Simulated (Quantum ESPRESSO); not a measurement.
**Short convergence ladders for CdInS2 (P3m1, 4 atoms in the cell)**

```
CdInS2
1.0
    3.88111     0.00000     0.00000
   -1.94055     3.36114     0.00000
    0.00000     0.00000     6.83096
Cd In S
1 1 2
Direct
  0.00000   0.00000   0.00732
  0.00000   0.00000   0.50000
  0.66667   0.33333   0.75505
  0.33333   0.66667   0.24495
```

Base method: LDA (PZ), GBRV 1.5 ultrasoft (LDA) pseudopotentials (plane waves; Quantum ESPRESSO).

Base settings: ecutwfc = 40 Ry; ecutrho = 200 Ry; occupations = smearing; smearing = fd; degauss = 0.0073499 Ry; potentials = {Cd: cd_lda_v1.uspp.F.UPF, In: in_lda_v1.4.uspp.F.UPF, S: s_lda_v1.4.uspp.F.UPF}; K_POINTS = automatic 4 4 2 0 0 0; conv_thr = 1e-11 Ry; mixing_beta = 0.3.

The count of work is k-points × plane waves × bands × iterations; it is no time. Core times come from one kind of shared machine, to one figure; runs under 30 s give none.

**Energy, forces and pressure against the cutoff**

Moved along: ecutrho.

The second cell is the first with its lattice scaled by 0.98.

The mesh stays at the base's, so the ladder's end is converged at best in this setting alone.

Only quantities that move along the ladder and can be compared are tabulated.

| ecutwfc | free energy less the last step's (meV/atom) | energy of the compressed cell less the first (meV/atom) | pressure (GPa) | largest difference of a force vector from the last step's (eV/Å) | count of work / last |
|---|---|---|---|---|---|
| 18 Ry | 7071.41 | -20.53 | -225.13 | 0.063 | 0.11 |
| 28 Ry | 173.05 | -34.08 | -13.18 | 0.003 | 0.21 |
| 34 Ry | 74.41 | -36.03 | -6.39 | 0.000 | 0.26 |
| 60 Ry | 28.40 | -35.89 | -6.59 | 0.001 | 0.69 |
| 80 Ry | 0.00 | -35.76 | -6.16 | 0.000 | 1.0 |

Coarsest ecutwfc that holds the forces within 0.02 eV/Å of the last step, with all finer ones: 28 Ry, at 0.21 of the last step's count of work; the step before is off by 0.063 eV/Å.

Coarsest ecutwfc that holds the energy of the compressed cell less the first within 2 meV/atom of the last step, with all finer ones: 28 Ry, at 0.21 of the last step's count of work; the step before is off by 15 meV/atom.

Coarsest ecutwfc that holds the pressure within 1 GPa of the last step, with all finer ones: 34 Ry, at 0.26 of the last step's count of work; the step before is off by 7.0 GPa.

At the lowest cutoff the pressure lies 219 GPa under the last step's, the usual sign of Pulay stress in an incomplete plane-wave basis.

**The relaxed cell against the cutoff**

On CdInS2 (P-3m1, 4 atoms in the cell): atoms on their sites.

In this ladder: calculation = vc-relax; tprnfor = default; tstress = default. Moved along: ecutrho.

The mesh stays at the base's, so the ladder's end is converged at best in this setting alone.

Only quantities that move along the ladder and can be compared are tabulated.

| ecutwfc | relaxed volume (Å³/atom) | relaxation steps | core time / last (rough) |
|---|---|---|---|
| 20 Ry | 15.969 | 7 | 0.05 |
| 24 Ry | 18.168 | 8 | 0.1 |
| 28 Ry | 19.592 | 10 | 0.2 |
| 34 Ry | 20.042 | 10 | 0.2 |
| 40 Ry | 20.039 | 11 | 0.3 |
| 48 Ry | 20.063 | 11 | 0.4 |
| 60 Ry | 19.973 | 10 | 0.5 |
| 80 Ry | 20.109 | 11 | 1 |

Coarsest ecutwfc that holds the relaxed volume within 0.101 Å³/atom: not settled: the last two steps still differ by 0.14 Å³/atom, over half the tolerance, so the ladder does not show it.

At the lowest cutoff the cell relaxes to a volume 21 % smaller than at the highest.

On the base run: the starting cell comes from a database of computed structures (which also holds hypothetical and non-ambient phases and stackings), without a prior relaxation at this level. Its lattice was rescaled by up to half a per cent. One atom was moved a little off its site on purpose. Without a gap this mesh is coarse (it stands for a supercell whose shortest vector is 14 Å).
